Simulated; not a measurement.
An armchair MoS2 nanoribbon, N = 9, bare edges, off equilibrium:

```xyz
27
Lattice="24.0000 0.0000 0.0000 0.0000 14.5000 0.0000 0.0000 0.0000 5.5079" Properties=species:S:1:pos:R:3 pbc="T T T"
S      5.6400     5.6933     3.6719
Mo     5.6400     7.2500     1.8360
S      5.6400     8.8066     3.6719
S      7.2300     5.6933     0.9180
Mo     7.2300     7.2500     4.5899
S      7.2300     8.8066     0.9180
S      8.8200     5.6933     3.6719
Mo     8.8200     7.2500     1.8360
S      8.8200     8.8066     3.6719
S     10.4100     5.6933     0.9180
Mo    10.4100     7.2500     4.5899
S     10.4100     8.8066     0.9180
S     12.0000     5.6933     3.6719
Mo    12.0000     7.2500     1.8360
S     12.0000     8.8066     3.6719
S     13.5900     5.6933     0.9180
Mo    13.5900     7.2500     4.5899
S     13.5900     8.8066     0.9180
S     15.1800     5.6933     3.6719
Mo    15.1800     7.2500     1.8360
S     15.1800     8.8066     3.6719
S     16.7700     5.6933     0.9180
Mo    16.7700     7.2500     4.5899
S     16.7700     8.8066     0.9180
S     18.3600     5.6933     3.6719
Mo    18.3600     7.2500     1.8360
S     18.3600     8.8066     3.6719
```

Calculation: PBE (plane waves to 420 eV, PAW). Mesh 1×1×6. No spin polarisation, so a magnetic state wasn't tested. Periodic along z alone, with about 11 Å of vacuum beside it. An idealised model, cut from the flat sheet. Values not marked SOC lack spin–orbit coupling. Fermi–Dirac width 0.02 eV.

Task: What forces act on the atoms (eV/Å, in the order given)?

Result: 
| atom | Fx | Fy | Fz |
|---|---|---|---|
| S1 | -0.416 | 0.647 | -0.854 |
| Mo2 | 1.868 | 0.000 | 1.555 |
| S3 | -0.416 | -0.647 | -0.854 |
| S4 | -0.498 | 0.220 | -0.052 |
| Mo5 | -0.447 | 0.000 | 0.405 |
| S6 | -0.498 | -0.220 | -0.052 |
| S7 | 0.072 | -0.114 | 0.013 |
| Mo8 | 0.098 | 0.000 | -0.157 |
| S9 | 0.072 | 0.114 | 0.013 |
| S10 | -0.027 | -0.141 | 0.030 |
| Mo11 | 0.065 | 0.000 | -0.133 |
| S12 | -0.027 | 0.141 | 0.030 |
| S13 | 0.000 | -0.155 | 0.010 |
| Mo14 | 0.000 | 0.000 | 0.088 |
| S15 | 0.000 | 0.155 | 0.010 |
| S16 | 0.027 | -0.141 | 0.030 |
| Mo17 | -0.065 | 0.000 | -0.133 |
| S18 | 0.027 | 0.141 | 0.030 |
| S19 | -0.072 | -0.114 | 0.013 |
| Mo20 | -0.098 | 0.000 | -0.157 |
| S21 | -0.072 | 0.114 | 0.013 |
| S22 | 0.498 | 0.220 | -0.052 |
| Mo23 | 0.447 | 0.000 | 0.405 |
| S24 | 0.498 | -0.220 | -0.052 |
| S25 | 0.416 | 0.647 | -0.854 |
| Mo26 | -1.868 | 0.000 | 1.555 |
| S27 | 0.416 | -0.647 | -0.854 |
